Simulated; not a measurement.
# A computed series for CaClF: pressure series

Take CaClF (space group P4/nmm, No. 129; a = 3.907 Å, c = 6.959 Å) as the base.

Cell and atoms are relaxed at each pressure.

Computed with an electronic-structure code, PBE, PAW, cutoff 420 eV, no spin-orbit coupling.

Notes on the quantities. enthalpy: H = E + PV relative to the base's energy.

```tsv
variant	shortest interatomic distance	enthalpy	electron mass	c/a ratio
base	2.371 Å	–	1.2 mₑ along c, 0.59 mₑ across (at Γ)	1.781
pressure 0.3 GPa	2.368 Å	+0.03 eV/atom	1.1 mₑ along c, 0.59 mₑ across (at Γ)	1.775
pressure 0.7 GPa	2.365 Å	+0.08 eV/atom	1.1 mₑ along c, 0.58 mₑ across (at Γ)	1.767
pressure 1.5 GPa	2.359 Å	+0.16 eV/atom	1.1 mₑ along c, 0.56 mₑ across (at Γ)	1.757
pressure 3 GPa	2.347 Å	+0.32 eV/atom	1.0 mₑ along c, 0.55 mₑ across (at Γ)	1.746
pressure 5 GPa	2.332 Å	+0.53 eV/atom	0.99 mₑ along c, 0.52 mₑ across (at Γ)	1.740
pressure 7.5 GPa	2.315 Å	+0.78 eV/atom	0.96 mₑ along c, 0.50 mₑ across (at Γ)	1.737
pressure 10 GPa	2.299 Å	+1.02 eV/atom	0.93 mₑ along c, 0.49 mₑ across (at Γ)	1.737
```

The levels and masses belong to the bands next to the band gap. Load acts through the strain it causes; cell and atoms are relaxed under it. Masses are band curvatures over ±0.01 Å⁻¹ around the edge. Stability against distortions was not tested. No other phases were tried under pressure.
